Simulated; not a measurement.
The reference is Si in the diamond structure (space group Fd-3m, No. 227; a = 5.4338 Å). Axes: x, y, z lie along the cube axes.

Structures relaxed with PBEsol (PAW, spin-orbit coupling left out).

Base:

Simulated powder pattern, Mo Kα, λ = 0.71073 Å (kinematic, ideal powder, no thermal factors, no anomalous dispersion; the 14 strongest lines at most, above 2 %, up to 2θ = 40°):

| 2θ (°) | I/Imax (%) | hkl |
|---|---|---|
| 13.01 | 100 | (111) |
| 21.32 | 75 | (220) |
| 25.05 | 47 | (311) |
| 30.33 | 13 | (400) |
| 33.13 | 20 | (331) |
| 37.37 | 27 | (422) |
| 39.73 | 14 | (333) |

It is then changed as follows: uniaxial strain ε_zz = −1.50 %, all other strain components held at zero; the atoms relax in the strained cell.

Problem. Predict the new powder pattern.

Solution. 
Simulated powder pattern, Mo Kα, λ = 0.71073 Å (kinematic, ideal powder, no thermal factors, no anomalous dispersion; the 14 strongest lines at most, above 2 %, up to 2θ = 40°):

| 2θ (°) | d (Å) | I/Imax (%) | hkl |
|---|---|---|---|
| 13.07 | 3.121 | 100 | (111) |
| 21.32 | 1.921 | 25 | (220) |
| 21.48 | 1.907 | 49 | (202) |
| 25.09 | 1.636 | 31 | (311) |
| 25.37 | 1.618 | 15 | (113) |
| 30.33 | 1.358 | 8.9 | (400) |
| 30.80 | 1.338 | 4.2 | (004) |
| 33.15 | 1.246 | 6.7 | (331) |
| 33.37 | 1.238 | 13 | (313) |
| 37.47 | 1.106 | 18 | (422) |
| 37.77 | 1.098 | 8.7 | (224) |
| 39.76 | 1.045 | 7.3 | (511) |
| 39.94 | 1.040 | 3.6 | (333) |

The indices refer to the base's conventional cell; one index is shown for lines that coincide. The space group is now I4_1/amd (No. 141).

No phonon test of stability was made.
